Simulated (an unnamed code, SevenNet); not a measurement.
SnS2 (P6₃mc, No. 186; cell taken from a computed entry): properties by level of theory

| level (code) | equilibrium lattice constant a (Å) | lattice parameter c (Å) |
|---|---|---|
| SevenNet-0 | 3.713 | [?] |
| SevenNet-l3i5 | 3.703 | 13.402 |
| LDA (unnamed code) | 3.631 | 11.425 |
| PBE (unnamed code) | 3.703 | 13.976 |
| PBEsol (unnamed code) | 3.651 | [?] |

Task: Complete the blanks.

Result: 
- SevenNet-0, lattice parameter c (Å): 14.907
- PBEsol (unnamed code), lattice parameter c (Å): 12.157

Caveats: SnS2 is layered, and c depends strongly on the weak binding between layers, for which no dispersion correction was added at any of these levels, so c spreads far more than a; the relaxation could not lower the start's symmetry, so the cell can be a saddle point above a distorted one (SevenNet-0, SevenNet-l3i5, PBE). The unnamed code's density-functional and Hartree–Fock values are scalar-relativistic unless marked +SOC, with PAW data made under PBE.

The computed numbers hold no vibrational or temperature effects.
